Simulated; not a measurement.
# A computed series for AlN: response to strain

Take AlN in the rock salt structure (space group Fm-3m, No. 225; a model cell, its experimental status unchecked) as the base.

```
AlN
1.0
    0.00000     2.03528     2.03528
    2.03528     0.00000     2.03528
    2.03528     2.03528     0.00000
Al N
1 1
Direct
  0.50000   0.50000   0.50000
  0.00000   0.00000   0.00000
```

Cartesian axes are those of the cell as printed.

Strains are applied to the cell and any free atomic positions relax; under biaxial strain the out-of-plane vector relaxes too; under stress the whole cell relaxes.

Levels (PAW): PBE (420 eV, no spin-orbit coupling); PBEsol (420 eV, scalar-relativistic without spin-orbit coupling).

The base cell above is that of PBE; each level relaxes its own structures.

```csv
case,"shift of the gap caused by the change, PBE","shift of the gap caused by the change, PBEsol"
"biaxial strain −0.95 %, plane normal [001], relaxed out of plane",-0.02 eV,-0.01 eV
"strain tensor (xx, yy, zz, yz, xz, xy) = (−0.63, +0.99, −0.01, +1.27, +0.79, +0.16) %",-0.46 eV,-0.52 eV
"uniaxial stress, 2 GPa tension along z",-0.09 eV,-0.08 eV
"uniaxial stress, 5 GPa tension along x",-0.23 eV,-0.21 eV
```

The two levels differ by at most about 0.05 eV. They put the cases in the same order.

Stability under load was not tested beyond the relaxation. The base started in Pnma and relaxed to Fm-3m at this level. This is not the structure that AlN has at room temperature and ambient pressure.
